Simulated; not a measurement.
System: antifluorite Na2O. Method: PBEsol (PAW).

Run with plane-wave cutoff 520 eV, 10×10×10 k mesh, Fermi–Dirac smearing 0.01 eV, scalar-relativistic PAW data made under PBE.

Equation-of-state points:

```json
[
 {"V (Å³/atom)": "13.192", "E − E_lowest (meV/atom)": "8.54", "P (GPa)": "3.43"},
 {"V (Å³/atom)": "13.473", "E − E_lowest (meV/atom)": "3.66", "P (GPa)": "2.16"},
 {"V (Å³/atom)": "13.754", "E − E_lowest (meV/atom)": "0.88", "P (GPa)": "1.03"},
 {"V (Å³/atom)": "14.034", "E − E_lowest (meV/atom)": "0.00", "P (GPa)": "0.00"},
 {"V (Å³/atom)": "14.315", "E − E_lowest (meV/atom)": "0.82", "P (GPa)": "-0.92"},
 {"V (Å³/atom)": "14.596", "E − E_lowest (meV/atom)": "3.16", "P (GPa)": "-1.74"},
 {"V (Å³/atom)": "14.876", "E − E_lowest (meV/atom)": "6.88", "P (GPa)": "-2.49"}
]
```

**Question.** Fit the third-order Birch–Murnaghan equation and give B0 and B′.

**Answer.** V0 = 14.035 Å³/atom, B0 = 48.5 GPa, B′ = 4.3 (fit to the energies at full precision).

Measured, for comparison: equilibrium volume per atom 14.25 Å³/atom (room temperature, not corrected to a static lattice; as tabulated in Shukla et al. (1998), arXiv:cond-mat/9803380). Computed (rounded) less measured: equilibrium volume per atom -1.5 %. A static lattice is as a rule a little smaller and stiffer than an uncorrected measurement, which can account for part of this.
